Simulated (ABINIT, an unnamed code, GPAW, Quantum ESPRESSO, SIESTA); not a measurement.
## CaCd₂As₂ (P-3m1, 5 atoms in the cell) computed with different codes at matched settings

Self-consistent single point.

```yaml
crystal:
  lattice:
    - [4.41388, 0.00000, 0.00000]
    - [-2.20694, 3.82253, 0.00000]
    - [0.00000, 0.00000, 7.20606]
  atoms:
    - { symbol: Ca, position: [0.00000, 0.00000, 0.00000] }
    - { symbol: Cd, position: [0.33333, 0.66667, 0.63325] }
    - { symbol: Cd, position: [0.66667, 0.33333, 0.36675] }
    - { symbol: As, position: [0.33333, 0.66667, 0.23766] }
    - { symbol: As, position: [0.66667, 0.33333, 0.76234] }
```

Shared settings, as the unnamed code writes them: kpoints.mp_grid.grid = 2 2 1; scf.occupations.method = fermi_dirac; scf.occupations.width = 0.05 eV. Potentials and cutoffs stand in the table.

```
code                                                                                                                                 model  pressure (GPa)  largest force (eV/Å)       cutoff
----------------  ------------------------------------------------------------------------------------------------------------------------  --------------  --------------------  -----------
Quantum ESPRESSO                                                                       LDA (PZ), GBRV 1.5 ultrasoft (LDA) pseudopotentials           -2.16                 1.205        40 Ry
SIESTA            LDA PW92, numerical atomic orbitals DZP, PseudoDojo LDA standard norm-conserving potentials (rewritten from UPF to PSML)           -1.24                 0.690  grid 300 Ry
unnamed                                                                                                LDA (PW92), PAW files made with PBE           -2.42                 1.146      default
GPAW                                                                         LDA (Perdew-Wang 92), GPAW PAW datasets LDA (gpaw-data 1.0.1)           -2.38                 1.106       600 eV
ABINIT                                                                                                  LDA (PW92), PAW (JTH v2.0 LDA PAW)           -2.39                 1.152       544 eV
```

Size of the force on each atom (eV/Å): Sizes of forces hide their directions.

```tsv
code	Ca1	Cd2	Cd3	As4	As5
Quantum ESPRESSO	0.000	0.009	0.009	1.205	1.205
SIESTA	0.000	0.233	0.233	0.690	0.690
unnamed code	0.000	0.007	0.007	1.146	1.146
GPAW	0.000	0.004	0.004	1.106	1.106
ABINIT	0.000	0.008	0.008	1.152	1.152
```

The spread over the programs that give each value: pressure within 1.18 GPa; largest force within 0.515 eV/Å.

SIESTA uses small atom-centred bases, whose incompleteness enters pressures, forces and empty levels differently from a plane-wave cutoff. The unnamed code's pressure is given at a fixed set of plane waves, as the other plane-wave codes print theirs. The same LDA comes in different parametrisations, which differ slightly. In the pressure, SIESTA (by 1.14) lies more than 1 GPa from the median of the plane-wave programs. In the force vectors, SIESTA (by 0.459) lies more than 0.08 eV/Å from the median of the plane-wave programs.

On the base mesh (7 7 4) the same programs gave: the unnamed code pressure -4.09 GPa; Quantum ESPRESSO pressure -3.95 GPa; ABINIT pressure -4.12 GPa; GPAW pressure -4.08 GPa; SIESTA pressure -3.16 GPa, gap on the mesh 0.141 eV.

The values differ from the base mesh's, so the mesh still matters here: the table compares the programs at equal settings.

The starting cell comes from a database of computed structures (which also holds hypothetical and non-ambient phases and stackings), without a prior relaxation at this level.

Left out of this page: CP2K (on another mesh); FLEUR (with a known weakness of the program).

Keys are those of the unnamed code.
